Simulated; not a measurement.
Surface energy of the (001) surface of beta Mo2N in its 1x1 cell (cut with top plane 2 Mo + N, bottom plane 2 Mo + N), each plane buckled in the ideal cut with its Mo 0.09 Å above and below its N, worked from total energies, which count from the potentials' own zero.

The numbers are results of PBEsol, at the PBE geometry (plane waves to 420 eV, PAW), not measurements.

Slab: 18 atoms, Mo12N6, 10.2 Å thick at the start (thin: gaps and levels are the slab's own); k 9x9x1, smearing 0.1 eV, dipole-corrected; single point; on the structure that PBE left under its start's symmetry; no spin, no spin-orbit, no U.

```json
[
 {"quantity": "slab, Mo12N6", "value": "-61043.0078 eV"},
 {"quantity": "bulk cell, Mo4N2, on the slab's in-plane mesh", "value": "-20349.2181 eV"},
 {"quantity": "area of one face", "value": "18.092 Å²"}
]
```

Question: What surface energy follows, as the mean over the slab's two faces?

Answer: the slab holds N = 3 bulk cells, so E(slab) − N·E(bulk) = 4.646 eV. Divided by 2A = 36.18 Å² this is 128.4 meV/Å², and with 1 eV/Å² = 16.02 J/m², γ = 2.06 J/m².
